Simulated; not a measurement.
A structure of SiC 8H (hccchccc) (a stacking that need not occur in nature) off equilibrium:

```
CELL_PARAMETERS angstrom
      3.09704     0.00000     0.00000
     -1.54852     2.68211     0.00000
      0.00000     0.00000    20.22977
ATOMIC_POSITIONS crystal
  Si 0.00000 0.00000 0.00000
  C  0.00000 0.00000 0.09375
  Si 0.66667 0.33333 0.12500
  C  0.66667 0.33333 0.21875
  Si 0.33333 0.66667 0.25000
  C  0.33333 0.66667 0.34375
  Si 0.00000 0.00000 0.37500
  C  0.00000 0.00000 0.46875
  Si 0.66667 0.33333 0.50000
  C  0.66667 0.33333 0.59375
  Si 0.00000 0.00000 0.62500
  C  0.00000 0.00000 0.71875
  Si 0.33333 0.66667 0.75000
  C  0.33333 0.66667 0.84375
  Si 0.66667 0.33333 0.87500
  C  0.66667 0.33333 0.96875
```

These are PBE (plane waves to 420 eV, PAW) values and carry that method's errors. Scalar-relativistic, without spin–orbit coupling. Its k-point mesh 9×9×2, Fermi–Dirac width 0.01 eV.

Task: What forces act on the atoms (eV/Å, in the order given), and what is the pressure?

Result: 
```csv
atom,Fx,Fy,Fz
Si1,0.000,0.000,-0.030
C2,0.000,0.000,0.129
Si3,0.000,0.000,-0.037
C4,0.000,0.000,0.018
Si5,0.000,0.000,-0.029
C6,0.000,0.000,0.037
Si7,0.000,0.000,-0.041
C8,0.000,0.000,-0.047
Si9,0.000,0.000,-0.030
C10,0.000,0.000,0.129
Si11,0.000,0.000,-0.037
C12,0.000,0.000,0.018
Si13,0.000,0.000,-0.029
C14,0.000,0.000,0.037
Si15,0.000,0.000,-0.041
C16,0.000,0.000,-0.047
```

Pressure: -0.06 GPa.
